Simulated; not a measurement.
## C: C interstitial (started 1.45 Å from the nearest host atom)

The parent structure is an 8-atom supercell of C in the diamond structure (space group Fd-3m, No. 227; a = 3.560 Å) at its relaxed geometry.

It is then changed as follows: one C atom is added in an open site, starting 1.45 Å from the nearest host atom, atoms relaxed at fixed cell, starting from a slightly rattled geometry.

Computed with an electronic-structure code, r2SCAN, PAW, cutoff 500 eV, without spin-orbit coupling, earlier PAW set. Settings: 7×7×7 k-points, 0.01 eV Fermi–Dirac smearing.

| quantity | base | changed | shift |
|---|---|---|---|
| largest displacement of a host atom from its site in the perfect cell | – | 0.63 Å | – |
| final site of the added atom | – | 3 C at 1.25–1.37 Å | – |

The magnetic state is the one reached from the starting moments; perfect diamond is non-magnetic. The cell is small, so the values are those of an ordered compound at a high defect concentration; dilute-limit values will differ. The defect cell is spin-polarised and ends with a total moment of 0.0 μB but an absolute moment of 1.39 μB: opposed local moments cancel. Another magnetic solution may exist.
